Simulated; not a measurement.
One electron is added to a 40-atom supercell of SrTiO$_{3}$ (Pm-3m) at the PBE lattice constants (nearest periodic image 7.9 Å away), Γ point only, in the program (plane waves, PAW). It is computed spread over the relaxed neutral cell, whose atoms have already left the cubic sites by up to 0.47 Å (PBE) and 0.43 Å (r2SCAN), a distortion not checked on a denser k-mesh, and relaxed from a start on Ti (neighbours pushed out by 0.15 Å). No finite-size correction and no spin-orbit coupling are applied, the total moment is held at 1 μB, and one start was tried. Under PBE, r2SCAN the spread carrier fills degenerate band-edge levels in part. The HSE06 run is left out, since the program doubted its electronic state. Energies are left out: the host lattice itself appears to rearrange in the relaxation, so they would not be trapping energies.

Q: Predict for PBE, r2SCAN whether the electron stays self-trapped, with the largest site moment.

A: PBE: the carrier spreads out and no small polaron survives. r2SCAN: the carrier spreads out and no small polaron survives.

```
functional  E(relaxed) − E(spread) (eV)  largest site moment (μB)  sites sharing the spin  largest ionic move (Å)
----------  ---------------------------  ------------------------  ----------------------  ----------------------
PBE                                   -                 0.16 (Ti)                     5.7                    0.62
r2SCAN                                -                 0.17 (Ti)                     6.0                    0.58
```

Processor time of the three steps on one machine, over the cheapest level (rough): PBE 1.0, r2SCAN 3.

The program is a code for electronic structure.
